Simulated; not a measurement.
Structure of amorphous Si₃₀N₄₀W (periodic cell): The frame is taken from the quench, at a set temperature of 300 K (mean kinetic temperature of the stretch 312 K), run with the CHGNet potential and a short-range wall. N atoms were pushed apart under 1.9 Å during the dynamics, to hinder bonds among them. The volume is set by the preparation, not predicted. It is a model cell: composition and starting density were chosen by hand, and all elements were melted together. Formal charges leave 6 electrons over. Levels lie close to the Fermi energy in this frame, and no moments were tried. The stretch lasted under a few ps.

```
WN40Si30
1.0
    9.30528     0.00000     0.00000
    0.00000     9.30528     0.00000
    0.00000     0.00000     9.30528
Si N W
30 40 1
Cartesian
  0.74694   0.28724   7.27203
  2.43084   2.61958   8.06538
  1.81556   2.29028   2.57464
  8.30903   2.84093   7.62468
  5.69821   4.26606   6.28599
  1.29410   3.09385   5.78660
  3.98309   1.44604   6.42766
  7.40497   0.17878   9.02035
  5.55624   2.75754   8.80958
  5.17158   5.86057   8.76846
  2.96907   5.50950   6.73421
  0.25306   6.93970   6.07773
  7.29769   6.93375   1.43785
  5.04887   8.52108   4.42547
  2.37706   7.80073   2.71925
  4.09888   0.30500   1.89736
  7.10517   6.11028   4.37453
  0.19166   5.48921   9.07198
  3.06011   8.03503   6.72252
  0.87550   2.58743   0.22957
  6.46521   1.35719   2.31683
  9.01073   0.18820   2.14324
  2.58098   7.38662   9.18676
  3.84941   2.84217   3.88117
  2.35995   4.95841   1.76308
  5.62843   4.52852   2.20295
  7.17155   6.88922   7.80956
  7.35272   8.84397   5.95525
  3.65291   5.71515   4.02921
  0.27853   6.47295   2.99486
  6.40728   6.01834   2.76875
  3.42105   1.68528   2.66647
  1.98152   8.60482   8.06728
  8.84779   6.14168   4.64850
  5.20635   4.34446   0.41942
  7.94726   8.65473   1.14014
  3.72457   6.56703   8.06331
  6.95995   8.57305   7.66579
  4.16010   5.22165   5.58942
  1.94762   6.05195   3.10784
  6.13181   5.65350   7.33703
  9.17377   8.74817   6.06979
  3.81698   7.42033   3.79468
  6.59172   3.09581   7.52870
  6.31812   6.97783   0.12569
  1.82171   5.90456   0.31751
  6.74527   1.03165   5.39838
  1.99982   6.72829   6.00476
  6.46398   7.65752   5.03815
  6.79948   4.45379   4.97095
  1.50645   3.57385   1.50095
  9.07310   3.75394   8.81653
  3.92981   4.55823   2.83451
  3.20691   8.18799   1.25614
  5.44312   9.29524   2.83070
  8.78960   5.94857   1.49695
  0.74386   8.30593   3.02652
  1.83412   1.54780   6.64778
  2.06690   4.11773   7.06550
  2.05255   2.89597   4.16845
  8.87744   1.25348   8.30108
  4.10067   1.96035   8.06301
  4.15603   9.08500   5.92807
  6.33410   1.35904   0.47133
  0.87838   1.24130   1.47410
  7.97049   1.31313   3.06343
  6.00286   2.96368   2.79695
  8.91589   6.43685   7.65478
  8.90467   3.03872   5.92253
  4.57892   2.66354   5.40580
  7.44553   2.57449   4.55837
```

The numbers are results of PBE, scalar-relativistic without spin-orbit coupling (plane waves to 420 eV, PAW), not measurements. Sampling: the zone centre alone; Fermi-Dirac width 0.02 eV; no spin polarisation. One k-point is coarse where levels lie close to the Fermi energy, as here: forces can move by some tenths of an eV/Å on a denser mesh.

What static pressure (without the ions' kinetic part) does the frame have on this sampling and cutoff?

-0.41 GPa

What forces act on the atoms?


| atom | Fx | Fy | Fz |
|---|---|---|---|
| Si1 | -0.66 | 1.07 | 0.74 |
| Si2 | 2.18 | -0.12 | -2.22 |
| Si3 | -1.54 | -1.43 | -0.22 |
| Si4 | -1.18 | 0.00 | -2.15 |
| Si5 | 0.36 | 0.12 | -0.79 |
| Si6 | 0.35 | -1.02 | -1.46 |
| Si7 | 0.01 | 0.10 | -0.90 |
| Si8 | 0.50 | 2.17 | 0.35 |
| Si9 | 0.05 | -1.27 | 1.31 |
| Si10 | 1.36 | -1.42 | 0.26 |
| Si11 | -0.33 | -0.48 | 0.27 |
| Si12 | 0.23 | 0.81 | -0.29 |
| Si13 | 1.44 | 0.06 | 1.70 |
| Si14 | 0.22 | -0.32 | -0.93 |
| Si15 | 1.01 | -0.22 | 1.75 |
| Si16 | -0.76 | 0.45 | -2.29 |
| Si17 | -0.19 | -1.20 | 0.93 |
| Si18 | -0.88 | -0.42 | 0.98 |
| Si19 | -0.76 | -0.98 | 0.64 |
| Si20 | -2.90 | -1.63 | 2.15 |
| Si21 | -0.78 | 0.64 | -2.25 |
| Si22 | 1.43 | 0.73 | 2.36 |
| Si23 | -0.28 | 0.20 | -0.01 |
| Si24 | 0.70 | 0.32 | -0.04 |
| Si25 | 0.89 | 1.52 | -1.00 |
| Si26 | -0.51 | -1.43 | -1.19 |
| Si27 | 0.30 | -0.70 | 1.28 |
| Si28 | 1.03 | 2.10 | 0.38 |
| Si29 | -1.23 | 3.02 | 1.71 |
| Si30 | -1.75 | 1.45 | 1.34 |
| N31 | 0.48 | 0.47 | -0.95 |
| N32 | -0.06 | -0.86 | -1.02 |
| N33 | 0.49 | -0.43 | -1.14 |
| N34 | 0.36 | 1.11 | -1.38 |
| N35 | 0.30 | -0.31 | 0.34 |
| N36 | -0.29 | -1.63 | -0.30 |
| N37 | -0.68 | 1.23 | -1.16 |
| N38 | -0.04 | 0.56 | -1.90 |
| N39 | 0.64 | 0.08 | -0.48 |
| N40 | 0.46 | -1.61 | -0.91 |
| N41 | -0.86 | -0.36 | -0.30 |
| N42 | -0.27 | -2.38 | -0.54 |
| N43 | 0.13 | 0.62 | 0.39 |
| N44 | -0.23 | -0.05 | -0.76 |
| N45 | -0.90 | -1.53 | -1.00 |
| N46 | -0.27 | -0.17 | 0.16 |
| N47 | 0.69 | 0.76 | 0.02 |
| N48 | 0.07 | 1.36 | 0.71 |
| N49 | 0.78 | -1.06 | -0.46 |
| N50 | -0.76 | 0.89 | -0.04 |
| N51 | 1.06 | 0.61 | 1.22 |
| N52 | 0.85 | 1.79 | 1.18 |
| N53 | 0.14 | -1.24 | -0.57 |
| N54 | -0.06 | 0.19 | 0.37 |
| N55 | 0.55 | 0.10 | 1.69 |
| N56 | -0.66 | 0.66 | -0.60 |
| N57 | -0.52 | -1.17 | -1.02 |
| N58 | 1.73 | 1.21 | 0.32 |
| N59 | 0.17 | -1.58 | -0.05 |
| N60 | -1.12 | 1.06 | 2.14 |
| N61 | -0.15 | -1.30 | -0.18 |
| N62 | -0.50 | 1.44 | 1.06 |
| N63 | -0.59 | 0.45 | -0.12 |
| N64 | -0.34 | 1.34 | -0.17 |
| N65 | 0.44 | 1.30 | -0.14 |
| N66 | 1.69 | -0.72 | -0.76 |
| N67 | 0.10 | -0.45 | 1.10 |
| N68 | -0.71 | -0.38 | 1.00 |
| N69 | 0.11 | -0.52 | 0.75 |
| N70 | -0.31 | -0.07 | 0.44 |
| W71 | -0.22 | -1.56 | 0.67 |
(forces in eV/Å)
